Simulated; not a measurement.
CdIn2Te4, response to strain

Consider CdIn$_{2}$Te$_{4}$ (space group I-4, No. 82).

```yaml
crystal:
  lattice:
    - [-3.11691, 3.11691, 6.20999]
    - [3.11691, -3.11691, 6.20999]
    - [3.11691, 3.11691, -6.20999]
  atoms:
    - { symbol: Cd, position: [0.00000, 0.00000, 0.00000] }
    - { symbol: In, position: [0.50000, 0.50000, 0.00000] }
    - { symbol: In, position: [0.75000, 0.25000, 0.50000] }
    - { symbol: Te, position: [0.36157, 0.41904, 0.50245] }
    - { symbol: Te, position: [0.58096, 0.08341, 0.94253] }
    - { symbol: Te, position: [0.91659, 0.85912, 0.49755] }
    - { symbol: Te, position: [0.14088, 0.63843, 0.05747] }
```

Cartesian axes are those of the cell as printed.

Strains are applied to the cell and any free atomic positions relax.

Level of theory: PBEsol/PAW, no spin-orbit coupling.

Notes on the quantities. energy relative to the base: free energy F; pressure: mean of the normal stresses, compression positive.

```tsv
change	energy relative to the base	pressure	band gap
base	0 meV/atom	0.00 GPa	0.80 eV
uniaxial strain ε_zz = +0.75 %	+0.2 meV/atom	-0.20 GPa	0.79 eV
uniaxial strain ε_zz = +1.50 %	+0.9 meV/atom	-0.39 GPa	0.78 eV
uniaxial strain ε_zz = +2.25 %	+2.1 meV/atom	-0.57 GPa	0.77 eV
uniaxial strain ε_zz = +3.00 %	+3.6 meV/atom	-0.74 GPa	0.76 eV
```

With Te present, leaving out spin-orbit coupling can change the band edges. No phonon test of stability was made.
